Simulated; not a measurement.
Starting geometry of a relaxation of a model of amorphous Ga₂₄O₃₈Ti, as a machine-learned potential (CHGNet) left it. It is a model cell: composition and starting density were chosen by hand, and all elements were melted together.

```xyz
63
Lattice="9.2267 0.0000 0.0000 0.0000 9.2267 0.0000 0.0000 0.0000 9.2267" Properties=species:S:1:pos:R:3 pbc="T T T"
Ga     5.2677     6.7590     6.7985
Ga     3.7216     6.6397     3.6651
Ga     6.2293     7.8157     4.0973
Ga     8.9872     6.2607     4.5542
Ga     0.5143     3.9872     6.0511
Ga     6.0562     7.1872     0.9373
Ga     6.5472     0.1509     8.3069
Ga     2.9209     2.0262     7.3559
Ga     8.7124     3.3447     0.1528
Ga     7.9484     5.8940     7.7779
Ga     1.7978     4.3858     2.7028
Ga     6.2133     1.1212     2.2544
Ga     0.2363     6.6202     1.3790
Ga     5.2086     1.0147     5.5691
Ga     8.2434     3.5407     3.2924
Ga     8.9805     8.7876     6.1780
Ga     2.2639     7.1094     6.3212
Ga     2.9473     1.8756     1.2870
Ga     5.2575     4.3420     4.3284
Ga     1.7772     1.5295     4.6636
Ga     0.2263     0.6893     2.3895
Ga     5.7284     3.3891     7.4214
Ga     5.6380     3.8519     1.2246
Ga     0.7883     0.2378     8.7768
O      0.3378     0.3026     4.5724
O      7.8630     7.2696     3.4700
O      3.5489     4.7933     3.4931
O      6.4160     4.1203     2.8821
O      5.1114     7.3150     2.5431
O      7.9329     1.7444     2.8044
O      3.3593     1.2960     5.6696
O      8.2273     4.4905     4.9194
O      6.8102     3.2511     9.1232
O      1.3266     8.4542     7.2255
O      5.6617     0.4532     3.8372
O      6.6345     9.1368     0.9587
O      9.0593     4.2921     1.7482
O      8.2821     7.0318     6.2885
O      2.0821     1.0969     2.7385
O      4.8050     5.4185     0.6518
O      1.2537     2.3674     6.5122
O      9.0711     4.3928     7.8497
O      4.8023     2.1839     1.5947
O      5.2831     6.1290     4.9068
O      1.2843     5.6479     5.6819
O      2.9159     7.7960     4.7540
O      8.3020     0.3905     7.7055
O      3.8262     3.5754     7.8767
O      0.4445     8.4906     1.1631
O      5.6163     3.0039     5.5114
O      6.2892     5.2094     7.2681
O      7.8133     6.4280     0.3904
O      5.8340     8.3979     5.9076
O      1.0690     6.1479     3.0175
O      2.6720     0.9786     8.8826
O      0.2889     1.7580     0.5824
O      1.7683     6.1009     0.2962
O      5.6676     7.7150     8.3999
O      5.5199     1.4316     7.4589
O      3.5242     6.2925     7.4187
O      2.5495     3.7004     1.0971
O      1.0599     3.2280     4.0042
Ti     3.1660     5.1563     8.9884
```

All values below come from PBE, scalar-relativistic without spin-orbit coupling (plane waves to 420 eV, PAW). Sampling: the zone centre alone; Fermi-Dirac width 0.02 eV; no spin polarisation. The cell may change its shape at fixed volume.

Neighbours within Ga-Ga 2.68 Å, Ga-O 2.34 Å, Ga-Ti 2.90 Å, O-O 1.58 Å, O-Ti 2.49 Å, Ti-Ti 3.12 Å count as bonded. Two cations that share two anions don't count as bonded, nor two that share one unless they lie closer than Ga-Ga 2.61 Å, Ga-Ti 2.82 Å, Ti-Ti 3.04 Å.

Task: What does the relaxation do?

Result: The energy falls by 5 meV/atom in 9 steps, and the largest force component goes from 0.40 to 0.018 eV/Å. The calculation finished and met its thresholds. Stress components of up to 0.0 GPa stay. Mean coordination at one set of cut-offs (metal atoms count anions alone where O, N, F or Cl are present): Ga 4.50 to 4.50, O 2.97 to 2.97, Ti 5.00 to 5.00.

Task: How do the atoms move (Å, apart from the cell's own change and a common shift)?

Result: 
```tsv
atom	dx	dy	dz
O26	0.04	0.10	0.02
O25	-0.05	0.05	0.01
O62	0.03	0.00	0.06
O41	0.00	-0.03	0.06
O29	-0.03	0.06	0.01
Ga5	0.04	-0.03	-0.04
Ga12	0.00	0.03	-0.06
O37	0.03	-0.05	-0.01
Ga19	0.00	0.05	-0.01
O49	0.04	0.00	0.04
Ga16	-0.04	-0.04	0.01
O43	-0.03	0.04	0.02
Ga23	-0.04	0.02	-0.02
O54	-0.02	-0.04	-0.01
Ga4	-0.03	-0.03	-0.01
Ga21	-0.01	-0.03	0.03
Ga10	0.01	-0.04	0.03
Ga18	-0.03	0.02	-0.03
Ga8	0.04	0.01	0.00
O28	0.00	0.03	-0.03
O60	0.03	-0.02	-0.02
O30	-0.02	0.03	-0.03
Ga13	0.03	0.02	-0.02
Ga9	0.00	-0.04	0.01
O33	-0.01	-0.04	0.01
O39	-0.03	0.02	0.02
Ga17	-0.02	-0.02	0.02
O56	0.02	-0.03	-0.02
O53	0.04	0.01	0.01
Ga1	0.04	0.01	0.00
O48	0.02	0.00	0.03
O36	0.03	-0.02	0.02
O51	0.00	0.00	0.04
O34	-0.02	-0.03	-0.01
O40	-0.01	0.03	0.01
O45	-0.03	0.01	0.01
O42	0.02	-0.02	-0.01
Ga2	-0.03	-0.01	0.02
O50	-0.01	0.02	-0.02
Ga15	-0.02	-0.02	-0.01
Ga14	0.02	-0.01	-0.02
Ga3	-0.01	0.03	0.00
O55	0.01	-0.02	0.01
O35	0.01	0.00	-0.02
Ga20	0.00	-0.02	0.02
O32	0.00	-0.02	-0.02
Ga22	0.01	-0.01	-0.02
O47	-0.02	0.00	-0.02
O27	0.00	0.01	-0.02
Ga7	-0.02	-0.02	0.00
O38	-0.01	-0.02	0.00
O57	0.01	0.01	-0.02
O52	0.01	0.01	0.02
O61	-0.01	0.02	-0.01
O59	0.00	0.00	-0.02
Ga11	-0.02	0.00	0.00
O31	0.02	0.00	0.00
O46	-0.01	0.01	0.00
O44	0.00	0.02	0.00
Ga24	0.01	0.00	-0.01
Ga6	0.00	-0.01	0.01
Ti63	0.01	-0.01	0.00
O58	0.01	0.00	0.00
```
